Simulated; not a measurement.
Step 2 of the relaxation of Al on the Si site + N on the C site in 4H silicon carbide, charge 0: positions (Å) and forces (eV/Å). Computed with PBE, PAW (plane waves to 420 eV). 2×2×2 shifted k-points, no spin polarisation. The relaxation began from host sites, with small random moves.

```
96
Lattice="9.2823 0.0000 0.0000 0.0000 10.7182 0.0000 0.0000 0.0000 10.1293" Properties=species:S:1:pos:R:3:forces:R:3 pbc="T T T"
Si    -0.0020     0.0292     5.1103    0.0344   -0.1640   -0.6703
Si    -0.0186     0.0187    10.1377    0.5126   -0.6937   -0.3024
Al    -0.0302     1.7825     2.5497    0.5761    0.0352   -0.3254
Si    -0.0073     3.5749     7.6137    0.0005   -0.0780   -0.5074
Si     1.5431     0.9002     7.6176    0.0390   -0.0041   -0.1730
Si     1.5587     2.6760     5.0515   -0.8327   -0.1514    0.3955
Si     1.5614     2.7005    10.1379   -0.4959    0.0044    0.0593
Si     1.5622     4.4519     2.5120   -0.5062   -0.0964    0.2045
N     -0.0344    -0.0397     1.8630    0.5682   -0.9938    0.1045
C      0.0042    -0.0069     6.9823   -0.0066   -0.0726    0.2439
C     -0.0181     1.7711     4.4636    0.5469    0.0229    1.3080
C     -0.0222     3.5842     9.4780    0.3699   -0.0784    0.7210
C      1.5462     0.8950     9.5264   -0.2148   -0.0569    0.1460
C      1.5541     2.6963     1.8741    1.2449   -0.1264    0.0013
C      1.5443     2.6833     6.9838    0.0704   -0.0500   -0.3257
C      1.5456     4.4572     4.4356    0.1473    0.1881   -0.1947
Si     0.0047     5.3484     5.0560   -0.1079    0.0345   -0.0048
Si     0.0038     5.3728    10.1200   -0.2126   -0.3238    0.0513
Si    -0.0009     7.1468     2.5252   -0.1786   -0.1397    0.1487
Si    -0.0004     8.9265     7.6098   -0.0245    0.0519   -0.2388
Si     1.5405     6.2447     7.5905    0.1203    0.1016    0.0581
Si     1.5466     8.0221     5.0669   -0.1115    0.3960   -0.0825
Si     1.5434     8.0392    10.1295    0.1192   -0.0982   -0.2432
Si     1.5930     9.8152     2.5400   -0.9270   -0.1251   -0.0688
C     -0.0046     5.3738     1.8894    0.1648   -0.1857    0.0218
C      0.0004     5.3574     6.9541   -0.0483   -0.0059    0.0384
C      0.0003     7.1460     4.4298    0.0045   -0.0605    0.0185
C     -0.0023     8.9186     9.5075    0.0119    0.5772    0.1837
C      1.5487     6.2562     9.5011   -0.0382    0.0557   -0.1180
C      1.5205     8.0474     1.8823    0.5490    0.1474    0.3415
C      1.5423     8.0409     6.9638    0.0496   -0.0897   -0.0068
C      1.5493     9.8393     4.4263   -0.3754   -0.2045    0.0975
Si     3.0913    -0.0003     5.0703    0.1386    0.3683   -0.0590
Si     3.1031     0.0116    10.1108   -0.3064   -0.5271    0.3573
Si     3.1259     1.8018     2.5334   -1.1815    0.1885   -0.0372
Si     3.0943     3.5731     7.5897   -0.0070   -0.0393    0.0850
Si     4.6365     0.8936     7.5788    0.0792    0.0722    0.0825
Si     4.6451     2.6762     5.0612    0.0699    0.2679    0.0494
Si     4.6369     2.6793    10.1226    0.0125    0.2002    0.0534
Si     4.6384     4.4711     2.5266    0.0780   -0.0836   -0.0228
C      3.0963    -0.0166     1.9121   -0.1468    0.6630   -0.5961
C      3.0909    -0.0045     6.9692   -0.1265    0.0093   -0.0259
C      3.0997     1.8106     4.4570    0.1083   -0.6571   -0.4427
C      3.0945     3.5735     9.4888    0.1692    0.1823   -0.0291
C      4.6179     0.9003     9.4904    0.5638   -0.1356   -0.0590
C      4.6356     2.6750     1.8931    0.2982    0.1858   -0.0696
C      4.6430     2.6803     6.9546   -0.0008   -0.0272    0.0452
C      4.6460     4.4675     4.4297   -0.1514   -0.0178    0.0353
Si     3.0913     5.3536     5.0625    0.0396   -0.0619   -0.0669
Si     3.0905     5.3621    10.1232    0.0307   -0.2000    0.0411
Si     3.1000     7.1422     2.5356   -0.1684    0.0238   -0.1510
Si     3.0956     8.9272     7.5996   -0.0712   -0.0387   -0.1369
Si     4.6386     6.2480     7.5913    0.0216   -0.0066   -0.0148
Si     4.6394     8.0394     5.0583    0.0499   -0.0239    0.0593
Si     4.6389     8.0238    10.1229   -0.0243    0.0820    0.0085
Si     4.6352     9.8326     2.5300    0.2628   -0.4802    0.2296
C      3.0880     5.3570     1.8971    0.2135    0.3439   -0.1128
C      3.0944     5.3580     6.9593   -0.0614    0.0320   -0.0419
C      3.0917     7.1461     4.4388    0.0311   -0.0641   -0.0931
C      3.0929     8.9168     9.4922    0.0066    0.3654    0.2646
C      4.6333     6.2447     9.4933    0.1592    0.0416    0.0540
C      4.6462     8.0397     1.8959   -0.1705    0.1061   -0.0214
C      4.6344     8.0339     6.9583    0.1372    0.0764   -0.0430
C      4.6390     9.8296     4.4346    0.0071   -0.1028    0.0214
Si     6.2014    -0.0132     5.0476   -0.4394    0.7123    0.0788
Si     6.1644    -0.0233    10.1219    0.3138    0.5777    0.0097
Si     6.1861     1.8133     2.5447    0.1486   -0.1556   -0.7649
Si     6.1912     3.5674     7.5929   -0.0927    0.0665    0.0258
Si     7.7370     0.8923     7.5960    0.0419    0.0597    0.1749
Si     7.7478     2.6779     5.0476   -0.1807   -0.2706    0.4067
Si     7.7150     2.6908    10.1392    0.3552   -0.1242    0.1177
Si     7.7349     4.4550     2.5145   -0.0198   -0.2063    0.1598
C      6.1774    -0.0042     1.8949    0.3844    0.2342   -0.0312
C      6.1919     0.0017     6.9531   -0.0222   -0.0607    0.0414
C      6.1750     1.8018     4.4077    0.2899   -0.4510    0.7387
C      6.1888     3.5647     9.4933   -0.3312    0.1453   -0.0725
C      7.7568     0.8841     9.5203   -0.8592    0.1139   -0.0859
C      7.7080     2.6737     1.8809   -1.1280    0.7988   -0.3757
C      7.7277     2.6750     6.9746    0.0739    0.0382   -0.2804
C      7.7364     4.4532     4.4479   -0.0059    0.3563   -0.4341
Si     6.1865     5.3532     5.0580    0.1252    0.0118    0.0116
Si     6.1853     5.3528    10.1266   -0.0434   -0.0385   -0.1318
Si     6.1924     7.1577     2.5286   -0.1405   -0.2948    0.0513
Si     6.1902     8.9310     7.5824   -0.1880   -0.0083    0.0201
Si     7.7338     6.2443     7.5853   -0.0371    0.0759   -0.0431
Si     7.7365     8.0380     5.0605    0.0270   -0.0854   -0.0276
Si     7.7330     8.0348    10.0982   -0.1989   -0.1016    0.4674
Si     7.7301     9.8093     2.5168   -0.2129    0.2592    0.3751
C      6.1863     5.3682     1.8862    0.0288    0.0859    0.1865
C      6.1847     5.3591     6.9559    0.0029   -0.0625    0.0167
C      6.1899     7.1438     4.4321   -0.0223    0.0599    0.0169
C      6.1793     8.9318     9.4884    0.0362   -0.2071   -0.0228
C      7.7265     6.2479     9.4867    0.0757    0.1452    0.0748
C      7.7338     8.0516     1.9022    0.1873   -0.0996   -0.5002
C      7.7329     8.0409     6.9556    0.1073   -0.0718    0.1038
C      7.7326     9.8300     4.4433    0.6147   -0.0634   -0.5527
```

The cell's energy here lies 0.45 eV above the relaxed end, reached after 5 steps.
